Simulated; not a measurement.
Slab thickness and the (001) surface of tetragonal MoSi2: the same face, mesh and vacuum, all atoms relaxed.

Computed with PBE (plane waves to 420 eV, PAW).

```csv
atoms,thickness (Å),γ (J/m²),"work function, top face (eV)",rough cost
6,6.3,(withheld),(withheld),very roughly 30 core-seconds
9,10.3,2.32,4.46,roughly 2.4 core-minutes
12,14.2,2.32,4.46,roughly 90 core-seconds
15,18.2,2.32,4.47,very roughly 2.1 core-minutes
21,26.0,2.32,4.46,very roughly 4 core-minutes
27,33.9,2.32,4.46,about 7 core-minutes (a rough figure)
```

### Question
Fill in the missing entries.

### Answer

- 6, γ (J/m²): 2.27
- 6, work function, top face (eV): 4.45

### Question
From which thickness on does the surface energy stay within 0.03 J/m² of the thickest slab's?

### Answer
from 9 atoms on.
